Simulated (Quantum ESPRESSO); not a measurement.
A working Quantum ESPRESSO input for MnO (Fm-3m, 4 atoms in the cell) (DFT, PBE+U, plane waves, PseudoDojo standard norm-conserving (PBE) pseudopotentials):

```fortran
&control
 calculation = 'scf',
 prefix = 'MnO',
 outdir = './out',
 pseudo_dir = './',
 verbosity = 'high',
 tprnfor = .true.,
 tstress = .true.,
/
&system
 ibrav = 0,
 nat = 4,
 ntyp = 3,
 ecutwfc = 100,
 occupations = 'smearing',
 smearing = 'gauss',
 degauss = 0.0036749,
 nspin = 2,
 starting_magnetization(1) = 0.333,
 starting_magnetization(2) = -0.333,
/
&electrons
 conv_thr = 1.0e-11,
 mixing_beta = 0.4,
/
ATOMIC_SPECIES
Mn1   54.9380  Mn.upf
Mn2   54.9380  Mn.upf
O     15.9990  O.upf
ATOMIC_POSITIONS crystal
Mn1   0.0000000000    0.0000000000    0.0000000000
Mn2   0.5000000000    0.5000000000    0.5000000000
O     0.2500000000    0.2500000000    0.2500000000
O     0.7500000000    0.7500000000    0.7500000000
K_POINTS automatic
5 5 5  0 0 0
CELL_PARAMETERS angstrom
   4.4835120000     2.2417560000     2.2417560000
   2.2417560000     4.4835120000     2.2417560000
   2.2417560000     2.2417560000     4.4835120000
HUBBARD {ortho-atomic}
U Mn1-3d 3.9
U Mn2-3d 3.9
```

The run converged in 15 iterations: free energy E − TS -6827.4085 eV; top of the valence band (on the code's own zero) 11.27 eV; gap on the k-point mesh 1.78 eV; pressure 2.40 GPa; size of the cell's spin moment 0.00 μB; site moments (μB, in the program's spheres or projections) Mn 4.27, Mn -4.27, O 0.00, O 0.00. Each of these slips is then made, one at a time:

(1)
```diff
-ATOMIC_POSITIONS crystal
+ATOMIC_POSITIONS angstrom
-Mn2   0.5000000000    0.5000000000    0.5000000000
-O     0.2500000000    0.2500000000    0.2500000000
-O     0.7500000000    0.7500000000    0.7500000000
+Mn2   0.5000012582    0.5000012582    0.5000012582
+O     0.2500006291    0.2500006291    0.2500006291
+O     0.7500018874    0.7500018874    0.7500018874
```

(2)
```diff
-O     15.9990  O.upf
+O     15.9990  o_lda_v1.2.uspp.F.UPF
```

### Question
What happens in each case?

### Answer

(1) Fractional and Cartesian coordinates mixed up. The run converged in 20 iterations without an error; against the sound input the free energy rises by 579 eV/atom, the pressure goes from 2.40 to 9067 GPa, the largest force goes from 0.000 to 5986 eV/Å and no clean gap remains on the mesh (levels overlap or are partly filled), against 1.78 eV before.

(2) Potentials made for another functional. The program stopped before any SCF iteration.
```
Error in routine set_dft_from_name (3):
conflicting values for icorr
```

The starting cell has typed, rounded lattice constants, without a prior relaxation at this level. Its lattice was rescaled by a random factor within 2.5 % of one. The magnetic order is the one reached from the typed start; others were not searched systematically. With U or open f shells several self-consistent states can exist.

Left out of this page: 4 runs of the series outside the window shown, repeating another row's setting, or not comparable; 1 run of the series stopped by limits of time or memory.
